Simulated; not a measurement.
## GaN, pressure series

Consider GaN (space group Pnma, No. 62).

```yaml
crystal:
  lattice:
    - [6.06454, 0.00000, 0.00000]
    - [0.00000, 3.29546, 0.00000]
    - [0.00000, 0.00000, 5.40893]
  atoms:
    - { symbol: Ga, position: [0.66788, 0.75000, 0.90225] }
    - { symbol: Ga, position: [0.83212, 0.25000, 0.40225] }
    - { symbol: Ga, position: [0.33212, 0.25000, 0.09775] }
    - { symbol: Ga, position: [0.16788, 0.75000, 0.59775] }
    - { symbol: N, position: [0.32834, 0.75000, 0.89972] }
    - { symbol: N, position: [0.17166, 0.25000, 0.39972] }
    - { symbol: N, position: [0.67166, 0.25000, 0.10028] }
    - { symbol: N, position: [0.82834, 0.75000, 0.60028] }
```

Cell and atoms are relaxed at each pressure.

All numbers come from PBE, PAW, 420 eV (no spin-orbit coupling).

Two rows of this table had their results exchanged by mistake.

| pressure | volume per atom (Å³) | shortest distance (Å) | band gap |
|---|---|---|---|
| P = −2 GPa | 13.74 | 1.912 | 1.52 eV |
| P = −1 GPa | 13.63 | 1.906 | 1.56 eV |
| P = 0.3 GPa | 13.48 | 1.900 | 1.62 eV |
| P = 0.7 GPa | 13.43 | 1.898 | 1.63 eV |
| P = 1.5 GPa | 13.34 | 1.894 | 1.67 eV |
| P = 3 GPa | 11.93 | 1.872 | 1.83 eV |
| P = 5 GPa | 12.90 | 1.880 | 1.83 eV |
| P = 7.5 GPa | 12.51 | 1.873 | 1.88 eV |
| P = 10 GPa | 13.16 | 1.888 | 1.74 eV |

Problem. Which two?

Solution. The rows for P = 3 GPa and P = 10 GPa: the volume has to fall steadily with pressure, so 13.16 Å³ belongs to P = 3 GPa and 11.93 Å³ to P = 10 GPa.

Each relaxation kept the symmetry of its starting cell; stability was not tested. The base is a generated model structure; GaN need not exist in this form. This is not the ambient-pressure structure of GaN.
